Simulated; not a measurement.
Adsorption energy and surface dipole of H on the 1x1 (0001) surface of hcp Ru, one in a 2x2 cell, started at the site 'hollow Ru-Ru-Ru over Ru at depth 2.1 Å', worked from the runs' numbers; total energies count from the potentials' own zero.

Level of theory: r2SCAN, at the PBE geometry (plane waves to 500 eV, PAW).

Slab: 17 atoms, 6.3 Å thick at the start under the adsorbate (thin: gaps and levels are the slab's own); k 6x6x1, smearing 0.1 eV, dipole-corrected; single point; on the structure that PBE left under its start's symmetry; no spin, no spin-orbit, no U, no dispersion correction. At the end it is bonded to 3 Ru. In PBE this state lies 0.03 eV over the lowest of the starts that converged ('hollow Ru-Ru-Ru').

```
quantity                                                            value
----------------------------------------------------------  -------------
slab with the adsorbate                                     -94258.621 eV
clean slab, same cell and mesh                              -94242.016 eV
reference, ½ H2(g)                                             -15.945 eV
area of the cell                                                 25.66 Å²
change of the step from the bottom to the top vacuum level       0.038 eV
```

Question: What is the adsorption energy against this reference?

Answer: E(slab + adsorbate) − E(slab) − E(reference) = -0.66 eV, so in this state the adsorbate is more stable than in the reference, at a coverage of 3.90 a nm².
